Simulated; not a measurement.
(Ti,Ge)O2: TiGe₇O₁₆

A 24-atom cell of (Ti,Ge)O2 started in the anatase structure, site fractions Ti 0.125, Ge 0.875, short-range order -0.14 in the first shell of the mixed sites (0 is random, a negative value favours unlike neighbours), space group C2 at the end.

Methods: PBE (plane waves to 420 eV, PAW); PBE with spin-orbit coupling (plane waves to 420 eV, PAW); HSE06 (plane waves to 420 eV, PAW). Geometries and values that name no level are of the first. Values not marked SOC have no spin–orbit coupling; the runs are not spin-polarised; PBE gaps are too small against experiment. Its k-point mesh 5×3×3, Fermi–Dirac width 0.01 eV. HSE06 ran on meshes of its own (3×2×2); its edges and gaps are taken over the mesh and over extra points off it, mostly where PBE has its edges.

| Quantity | Value |
|---|---|
| volume per atom | 10.98 Å³ |
| Ge–O bonds | 1.916 Å on average, from 1.885 to 1.936 (42) |
| O–Ti bonds | 1.954 Å on average, from 1.948 to 1.965 (6) |
| PBE gap over the mesh and listed points off it | 2.44 eV |
| HSE06 gap (3×2×2 mesh) | 4.21 eV |
| PBE+SOC gap over the mesh and listed points off it | 2.44 eV |

```yaml
crystal:
  lattice:
    - [1.88066, -1.88066, -4.65589]
    - [-7.52296, -0.00051, 0.00009]
    - [0.00051, 7.52296, 0.00009]
  atoms:
    - { symbol: Ge, position: [0.99031, 0.49870, 0.99867] }
    - { symbol: Ge, position: [0.00000, 0.99904, 0.00096] }
    - { symbol: Ti, position: [0.00000, 0.50042, 0.49958] }
    - { symbol: Ge, position: [0.00969, 0.00133, 0.50130] }
    - { symbol: Ge, position: [0.48968, 0.37365, 0.12260] }
    - { symbol: Ge, position: [0.50000, 0.87396, 0.12604] }
    - { symbol: Ge, position: [0.50000, 0.37525, 0.62475] }
    - { symbol: Ge, position: [0.51032, 0.87740, 0.62635] }
    - { symbol: O, position: [0.08316, 0.27110, 0.02089] }
    - { symbol: O, position: [0.08952, 0.77221, 0.02344] }
    - { symbol: O, position: [0.09524, 0.27186, 0.52385] }
    - { symbol: O, position: [0.10244, 0.77708, 0.52429] }
    - { symbol: O, position: [0.58111, 0.39662, 0.89547] }
    - { symbol: O, position: [0.59286, 0.89703, 0.89842] }
    - { symbol: O, position: [0.57801, 0.39559, 0.39417] }
    - { symbol: O, position: [0.59856, 0.89856, 0.39926] }
    - { symbol: O, position: [0.41889, 0.10453, 0.60338] }
    - { symbol: O, position: [0.42199, 0.60583, 0.60441] }
    - { symbol: O, position: [0.40714, 0.10158, 0.10297] }
    - { symbol: O, position: [0.40144, 0.60074, 0.10144] }
    - { symbol: O, position: [0.89756, 0.47571, 0.22292] }
    - { symbol: O, position: [0.91048, 0.97656, 0.22779] }
    - { symbol: O, position: [0.90476, 0.47615, 0.72814] }
    - { symbol: O, position: [0.91684, 0.97911, 0.72890] }
```
